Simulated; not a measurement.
Consider a (110) superlattice of 7 layers of Si and 7 of CuBr (both in the zinc blende type), in-plane lattice that of Si; the cell holds Si14Cu7Br7. Offsets are the edge of CuBr less that of Si.

Method: PBE (plane waves to 420 eV, PAW). Scalar-relativistic, without spin–orbit coupling; PBE gaps are too small against experiment. Its k-point mesh 6×5×1, Fermi–Dirac width 0.01 eV.

Task: Predict its period, gap and band alignment.

Result: 
```
Property                                                                                           Value
-----------------------------------------------------------------------  -------------------------------
period                                                                                           28.44 Å
in-plane lattice vector                                                                          3.869 Å
strain of bulk CuBr held on this lattice, in plane and along the normal  -4.39 and -4.46 %, then +4.70 %
PBE gap of the superlattice over the mesh and listed points off it                               0.57 eV
valence offset, CuBr less Si (PBE)                                                              +0.03 eV
conduction offset, CuBr less Si (PBE)                                                           -0.11 eV
```
